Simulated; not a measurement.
A structure of (Ti,Mo)Si2 alloy cell Mo3TiSi8 (TiSi2 (C54) type start) off equilibrium:

```yaml
crystal:
  lattice:
    - [-4.71455, 4.06669, -4.33758]
    - [4.70280, 4.04515, 4.32982]
    - [4.70553, 4.05309, -4.34075]
  atoms:
    - { symbol: Mo, position: [0.74165, 0.99387, 0.24655] }
    - { symbol: Mo, position: [0.98865, 0.49037, 0.50550] }
    - { symbol: Ti, position: [0.25565, 0.99833, 0.75208] }
    - { symbol: Mo, position: [0.50962, 0.51582, 0.99504] }
    - { symbol: Mo, position: [0.88635, 0.50964, 0.11950] }
    - { symbol: Mo, position: [0.13335, 0.00613, 0.37845] }
    - { symbol: Mo, position: [0.36538, 0.48418, 0.62996] }
    - { symbol: Ti, position: [0.61935, 0.00167, 0.87292] }
    - { symbol: Si, position: [0.10548, 0.35319, 0.24849] }
    - { symbol: Si, position: [0.34872, 0.84067, 0.50166] }
    - { symbol: Si, position: [0.59164, 0.34839, 0.75410] }
    - { symbol: Si, position: [0.83975, 0.84166, 0.99586] }
    - { symbol: Si, position: [0.40730, 0.66180, 0.25395] }
    - { symbol: Si, position: [0.66584, 0.16269, 0.48964] }
    - { symbol: Si, position: [0.90623, 0.65420, 0.74746] }
    - { symbol: Si, position: [0.14323, 0.14535, 0.01236] }
    - { symbol: Si, position: [0.76952, 0.64681, 0.37651] }
    - { symbol: Si, position: [0.03525, 0.15834, 0.62914] }
    - { symbol: Si, position: [0.28336, 0.65161, 0.87090] }
    - { symbol: Si, position: [0.52628, 0.15933, 0.12334] }
    - { symbol: Si, position: [0.46770, 0.33820, 0.37105] }
    - { symbol: Si, position: [0.73177, 0.85465, 0.61264] }
    - { symbol: Si, position: [0.96877, 0.34580, 0.87754] }
    - { symbol: Si, position: [0.20916, 0.83731, 0.13536] }
```

These are PBE (plane waves to 420 eV, PAW) values and carry that method's errors. Spin–orbit coupling is left out; the runs are not spin-polarised. Its k-point mesh 5×5×5, Fermi–Dirac width 0.05 eV.

### Question
What forces act on the atoms (eV/Å, in the order given), and what is the pressure?

### Answer
| atom | Fx | Fy | Fz |
|---|---|---|---|
| Mo1 | -0.269 | 0.465 | -0.131 |
| Mo2 | 0.284 | 0.571 | 0.055 |
| Ti3 | 0.047 | 0.240 | -0.201 |
| Mo4 | 0.013 | -0.316 | -0.030 |
| Mo5 | -0.284 | -0.571 | -0.055 |
| Mo6 | 0.269 | -0.465 | 0.131 |
| Mo7 | -0.013 | 0.316 | 0.030 |
| Ti8 | -0.047 | -0.240 | 0.201 |
| Si9 | 0.050 | -0.716 | -0.003 |
| Si10 | 0.368 | -0.229 | 0.256 |
| Si11 | -0.211 | -0.618 | -0.273 |
| Si12 | -0.068 | -0.109 | -0.092 |
| Si13 | -0.170 | 0.491 | 0.141 |
| Si14 | 0.512 | 0.081 | -0.362 |
| Si15 | 0.072 | 0.494 | 0.055 |
| Si16 | -0.559 | 0.180 | 0.235 |
| Si17 | -0.050 | 0.716 | 0.003 |
| Si18 | 0.068 | 0.109 | 0.092 |
| Si19 | 0.211 | 0.618 | 0.273 |
| Si20 | -0.368 | 0.229 | -0.256 |
| Si21 | 0.170 | -0.491 | -0.141 |
| Si22 | 0.559 | -0.180 | -0.235 |
| Si23 | -0.072 | -0.494 | -0.055 |
| Si24 | -0.512 | -0.081 | 0.362 |

Pressure: -0.45 GPa.
